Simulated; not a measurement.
A geometry from early in the relaxation of a constructed model of the (110) surface of bcc Mo, a cell of two sites (a+b, b-a) layer of Ga, one a cell, on the site that continues the host's stacking (bottom of the slab: a bare face, its two planes held).

```
CELL_PARAMETERS angstrom
      1.82490     2.58080     0.00000
     -3.64980     2.58080     0.00000
      0.00000     0.00000    30.00000
ATOMIC_POSITIONS crystal
  Mo 0.50000 0.00000 0.27362
  Mo 0.00000 0.50000 0.27362
  Mo 0.00000 0.00000 0.34812
  Mo 0.50000 0.50000 0.34812
  Mo 0.50000 0.00000 0.42302
  Mo 0.00000 0.50000 0.42315
  Mo 0.00000 0.00000 0.49792
  Mo 0.50000 0.50000 0.49824
  Mo 0.50000 0.00000 0.57365
  Mo 0.00000 0.50000 0.57373
  Mo 0.00000 0.00000 0.64515
  Mo 0.50000 0.50000 0.64553
  Ga 0.50000 0.00000 0.71989
```

Slab: 13 atoms, 13.6 Å thick at the start with caps and adatoms (thin: gaps and levels are the slab's own); k 12x9x1, smearing 0.1 eV, dipole-corrected; one frame; symmetry of the start imposed; no spin, no spin-orbit, no U.

Which of the free atoms feel forces over three tenths of the largest in PBE, and what are they? Held atoms (counted from 1): 1, 2, 3, 4.



```tsv
atom	Fx (eV/Å)	Fy	Fz
Mo11	0.00	0.00	0.62
Ga13	0.00	0.00	-0.58
Mo9	0.00	0.00	-0.33
Mo10	0.00	0.00	-0.31
Mo12	0.00	0.00	0.29
```
